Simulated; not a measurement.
# HgF2: biaxial strain +0.50 %, plane normal [001], relaxed out of plane

Start from HgF₂ in the fluorite structure (space group Fm-3m, No. 225; a = 5.539 Å). Axes: x, y, z lie along the cube axes.

Perturbation: biaxial strain +0.50 %, plane normal [001], relaxed out of plane (Cartesian); in-plane vectors clamped, the third vector and the atoms free.

The values are results of Kohn–Sham DFT with the PBEsol functional, run with PAW and 420 eV plane waves, scalar-relativistic without spin-orbit coupling, not measurements. Settings: 10×10×10 k-points, 0.05 eV Fermi–Dirac smearing.

```tsv
quantity	base	changed	shift
volume per atom	14.16 Å³	14.23 Å³	+0.07 Å³
shortest interatomic distance	2.398 Å	2.403 Å	+0.0042 Å
energy relative to the base (free energy F)	0 meV/atom	+0.3 meV/atom	+0.3 meV/atom
pressure (mean of the normal stresses, compression positive)	0.1 kbar	-5.1 kbar	-5.2 kbar
band gap	0.80 eV	0.79 eV	-0.01 eV
gap character	direct at Γ	direct at Γ	–
electron mass	0.27 mₑ (at Γ)	0.27 mₑ (at Γ)	–
valence-band top at Γ (three highest levels, from the VBM)	0.00, 0.00, 0.00 eV	0.00, 0.00, -0.02 eV	–
out-of-plane strain	–	-0.48 %	–
```

With Hg present, leaving out spin-orbit coupling can change the band edges. Masses are band curvatures over ±0.01 Å⁻¹ around the edge. No phonon test of stability was made. k-point labels follow each cell's own Brillouin zone.
